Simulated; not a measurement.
For WTe₂ (model structure, started from the anatase type, I4₁/amd, No. 141, 6 atoms in the cell), PBE (PAW) gives:

* **lattice parameter a**: 5.221 Å
* **lattice parameter c**: 14.092 Å

Task: What does PBE-D3(BJ) (plane waves, PAW) give for the same quantities?

Result: 
- lattice constant a: 5.496 Å (rises by 5.3 %)
- lattice parameter c: 9.948 Å (decreases by 29 %)

Changes are worked out from the printed values.

Unless a cell is named, each level is at its own relaxed cell (PBE 32.01, PBE-D3(BJ) 25.04 Å³/atom).

Levels without +SOC leave out spin–orbit coupling, which shifts energies and cells of such heavy elements.

Caveats: a distance lies near a switch of the dispersion term, which can move the cell (PBE-D3(BJ)). The program's density-functional and Hartree–Fock values are scalar-relativistic unless marked +SOC, with PAW data made under PBE.

A model structure was made by putting elements into a prototype or built by hand; it is no filed structure, need not be a known phase, and can be a saddle point held by its symmetry.
